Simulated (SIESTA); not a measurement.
A user runs SIESTA on LaIn2Rh (Cmcm, 8 atoms in the cell) and asks whether the run is sound. The aim is a self-consistent single point with DFT, GGA PBEsol, numerical atomic orbitals DZP, PseudoDojo PBEsol standard norm-conserving potentials (rewritten from UPF to PSML).

Cell that was meant: a = 5.7199 Å, b = 5.7199 Å, c = 8.1259 Å, α = 90.00°, β = 90.00°, γ = 132.79°.

Part of the input:

```
XC.authors                   PBEsol
PAO.BasisSize                DZP
PAO.EnergyShift              0.01 Ry
PAO.SplitNorm                0.001
PAO.SplitTailNorm            false
MeshCutoff                   300 Ry
%block kgrid.MonkhorstPack
    5   0   0  0.0
```

Output (repeated stretches shortened):

```
reinit: Reading from file input.fdf

reinit: System Name: LaIn2Rh
reinit: System Label: siesta

   [... lines left out ...]

outcell: Cell vector modules (Ang)   :    5.719877    5.719877    8.125922
outcell: Cell angles (23,13,12) (deg):     90.0000     90.0000    132.7922
outcell: Cell volume (Ang**3)        :    195.0907
new_DM -- step:     1
Initializing Density Matrix...

Attempting to read DM from file... Failed...
DM filled with atomic data:

InitMesh: MESH = 60 x 60 x 108 = 388800
InitMesh: Mesh cutoff (required, used) =   300.000   362.178 Ry

stepf: Methfessel-Paxton step function
       Using Hermite-Gauss polynomials of order  1
        iscf     Eharris(eV)        E_KS(eV)     FreeEng(eV)     dDmax    Ef(eV) dHmax(eV)
   scf:    1   -15341.724101   -15455.119679   -15455.124375 47.207533 -3.400166 28.842000
   scf:    2   -15417.410478   -15487.274501   -15487.269976 10.842501 -4.187462 15.345312
   scf:    3   -15509.613402   -15501.601517   -15501.604244  4.723449 -4.064233  3.904038
   scf:    4   -15458.202175   -15490.398592   -15490.396565  6.478189 -3.914811 14.564885
   scf:    5   -15501.498780   -15503.482790   -15503.482924  2.424309 -4.163204  1.856950
   [... 7 lines left out ...]
   scf:   13   -15503.713600   -15503.713616   -15503.713091  0.004055 -4.160207  0.002424
   scf:   14   -15503.713618   -15503.713617   -15503.713092  0.000367 -4.160196  0.000058
   scf:   15   -15503.713617   -15503.713617   -15503.713092  0.000161 -4.160210  0.000037
   scf:   16   -15503.713617   -15503.713617   -15503.713092  0.000019 -4.160210  0.000012
SCF Convergence by DM+H criterion
max |DM_out - DM_in|         :     0.0000193396
max |H_out - H_in|      (eV) :     0.0000122711
SCF cycle converged after 16 iterations

Using DM_out to compute the final energy and forces

siesta: E_KS(eV) =           -15503.7136

siesta: E_KS - E_eggbox =    -15503.7136

siesta: Atomic forces (eV/Ang):
     1    0.000000   -0.196231    0.000000
     2   -0.000000    0.196231    0.000000
     3   -0.000000    0.146036   -0.000000
     4   -0.000000   -0.146036   -0.000000
     5    0.000000   -0.076992   -0.079795
     6    0.000000    0.076992   -0.079795
     7    0.000000    0.076991    0.079795
     8    0.000000   -0.076991    0.079795
   Tot    0.000000   -0.000000    0.000000
   Max    0.196231
   [... lines left out ...]
siesta: FreeEng =    -15503.713092
   [... lines left out ...]
siesta:    -0.000000    0.021714    0.000000
siesta:     0.000000    0.000000    0.032298

siesta: Cell volume =        195.090739 Ang**3

siesta: Pressure (static):
siesta:                Solid            Molecule  Units
siesta:          -0.00033428         -0.00030582  Ry/Bohr**3
siesta:          -0.03069200         -0.02807955  eV/Ang**3
siesta:         -49.17400535        -44.98839110  kBar
```

Is anything amiss in this input, and did it matter?

The run is not sound. The fault is a split norm that is too small. The split norm sets the radius at which the second zeta parts from the first (with PAO.SplitTailNorm false, by the norm of the tail plus the inner parabola). With too small a value the two orbitals are very similar, and the second adds little freedom. To fix it, use the usual split norm. The run converged in 16 iterations without an error; against the sound input the free energy rises by 61.7 meV/atom, the pressure goes from -5.93 to -4.92 GPa and the largest force goes from 0.211 to 0.196 eV/Å. The full log also holds: “* WARNING: effective split_norm is quite small. Orbitals will be very similar.”.

The sound input it was made from differs as follows (other fixes are possible):
```diff
-PAO.SplitNorm                0.001
-PAO.SplitTailNorm            false
```

With that input, the run converged in 13 iterations: free energy E − TS -15504.2068 eV; Fermi level (on the code's own zero) -4.17 eV; pressure -5.93 GPa; largest force (vector length) 0.211 eV/Å (DFT, GGA PBEsol, numerical atomic orbitals DZP, PseudoDojo PBEsol standard norm-conserving potentials (rewritten from UPF to PSML)).

On the sound input: the starting cell comes from a database of published, mostly measured structures (it also holds non-ambient and calculated ones), without a prior relaxation at this level. Its lattice was rescaled by a random factor within 2.5 % of one. Spin polarisation is off. Values carry the incompleteness of an atom-centred basis. With a pressure of about -6 GPa the cell is away from its equilibrium volume at this level.
